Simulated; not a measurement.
Start from Li in the bcc (W type) structure (space group Im-3m, No. 229; a = 3.4343 Å).

The other end (x = 1) is Na in the bcc (W type) structure (space group Im-3m, No. 229): 36.24 Å³/atom, gap zero.

Level of theory: PBEsol/PAW, no SOC.

Base values:

| Property | Result |
|---|---|
| Shortest interatomic distance | 2.974 Å |

The change: Na replaces 75.0 % of the Li, ordered in a cell of 4 atoms (starting symmetry R-3m) and fully relaxed.

Starting cell:

```
CELL_PARAMETERS angstrom
     -2.00505     2.00505     2.00505
     -2.00505    -6.01515     2.00505
      6.01515     2.00505     2.00505
ATOMIC_POSITIONS crystal
  Na 0.00000 0.00000 0.00000
  Li 0.50000 0.50000 0.00000
  Na 0.00000 0.50000 0.50000
  Na 0.50000 0.00000 0.50000
```

### Question
Estimate the effect on the deviation of the volume from the linear.

### Answer
The deviation of the volume from the linear (Vegard-type) interpolation comes out as -0.2 %.

### Question
Predict the new mixing energy.

### Answer
The mixing energy comes out as +0.03 eV/atom (to 0.01 eV only: unlike meshes or grids).

### Question
What does the calculation give for the shortest interatomic distance after the change?

### Answer
The shortest interatomic distance increases by 0.493 Å to 3.467 Å.

These are small ordered cells, not random alloys; other orderings at the same x differ. Whether these cells are dynamically stable was not tested.
